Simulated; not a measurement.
The starting structures come from a database of crystals and need not be the phases stable at ambient conditions.

By LDA and PBEsol, the system below comes out a metal.

Data:

```
Al
1.0
    2.82708     0.00000     0.00000
    0.00000     9.18599     0.00000
    1.41354     0.00000     2.44832
Al
4
Direct
  0.00000   0.00000   0.00000
  0.00000   0.50000   0.00000
  0.33333   0.75000   0.33333
  0.66667   0.25000   0.66667
```

Space group of this cell: P6_3/mmc. The cell is taken as given; by PBEsol its mean pressure is 1.8 GPa.

The current runs along the normal of the first two printed vectors, the (100) plane of the usual hexagonal cell, whose c axis is the second printed vector. G/A is the ballistic conductance per area. All runs by the program, plane waves and PAW, without spin-orbit coupling; the base is PBEsol.

| run | mean pressure (GPa) | G/A, both spins (10¹⁵ S/m²) |
|---|---|---|
| base | 1.8 | 1.29 |
| all lengths scaled by 0.98 | 8.0 | 1.29 |
| all lengths scaled by 1.02 | -2.9 | 1.30 |
| lda in place of pbesol | -0.2 | 1.30 |
| lengths across the current scaled by 0.98, ions clamped | 5.8 | 1.31 |
| lengths across the current scaled by 1.02, ions clamped | -1.4 | [?] |
| lengths along the current scaled by 0.97, ions clamped | 4.8 | [?] |
| lengths along the current scaled by 1.03, ions clamped | -0.6 | 1.31 |

Fill in the missing entries.


- lengths across the current scaled by 1.02, ions clamped, G/A, both spins (10¹⁵ S/m²): 1.27
- lengths along the current scaled by 0.97, ions clamped, G/A, both spins (10¹⁵ S/m²): 1.28
